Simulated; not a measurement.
What B vacancy, symmetric start does to BAs

The reference is a 24-atom supercell of BAs in the zinc blende structure (space group F-43m, No. 216; a = 4.768 Å) at its relaxed geometry.

Modification: a neutral B vacancy, symmetric start, atoms relaxed at fixed cell.

Calculations: PBEsol (plane waves to 420 eV, PAW, spin-orbit coupling left out). k-mesh 4×3×4 (Γ-centred); smearing 0.01 eV (Fermi–Dirac).

| quantity | base | changed | shift |
|---|---|---|---|
| gap of the supercell | 1.17 eV | zero | – |
| largest displacement of a host atom from its site in the perfect cell | – | 0.05 Å | – |
| mean distance from the defect site to its nearest host atoms | 2.06 Å | 2.06 Å | 0.00 Å |

Final structure:

```yaml
crystal:
  lattice:
    - [0.00000, 4.76787, 4.76787]
    - [4.76787, -4.76787, 4.76787]
    - [4.76787, 4.76787, 0.00000]
  atoms:
    - { symbol: As, position: [0.49962, 0.25112, 0.49962] }
    - { symbol: As, position: [0.49962, 0.25112, 0.00076] }
    - { symbol: As, position: [0.66667, 0.58107, 0.66667] }
    - { symbol: As, position: [0.66682, 0.58374, 0.16659] }
    - { symbol: As, position: [0.83226, 0.91655, 0.83226] }
    - { symbol: As, position: [0.83226, 0.91655, 0.33548] }
    - { symbol: As, position: [0.00076, 0.25112, 0.49962] }
    - { symbol: As, position: [0.00000, 0.24452, 0.00000] }
    - { symbol: As, position: [0.16659, 0.58374, 0.66682] }
    - { symbol: As, position: [0.16659, 0.58374, 0.16659] }
    - { symbol: As, position: [0.33548, 0.91655, 0.83226] }
    - { symbol: As, position: [0.33333, 0.91650, 0.33333] }
    - { symbol: B, position: [0.00128, 0.00163, 0.49936] }
    - { symbol: B, position: [0.16523, 0.33277, 0.16523] }
    - { symbol: B, position: [0.16523, 0.33277, 0.66955] }
    - { symbol: B, position: [0.33333, 0.66706, 0.33333] }
    - { symbol: B, position: [0.33399, 0.66728, 0.83301] }
    - { symbol: B, position: [0.49936, 0.00163, 0.00128] }
    - { symbol: B, position: [0.49936, 0.00163, 0.49936] }
    - { symbol: B, position: [0.66955, 0.33277, 0.16523] }
    - { symbol: B, position: [0.66667, 0.33162, 0.66667] }
    - { symbol: B, position: [0.83301, 0.66728, 0.33399] }
    - { symbol: B, position: [0.83301, 0.66728, 0.83301] }
```

The magnetic state is the one reached from the starting moments; the real material's order can differ, and small cells can't hold many antiferromagnetic ones. In so small a cell the defect repeats every few ångströms: this is an ordered compound, not a dilute defect. A case with no gap was solved on a k-mesh chosen for an insulator, which is coarse for it. The defect started on the symmetric site and kept its symmetry, so it may sit on a saddle. Starting moments died away, wholly or in part, for B vacancy; another magnetic solution may exist. The defect cell is spin-polarised and ends with 0.0 μB.

The program is an electronic-structure code.
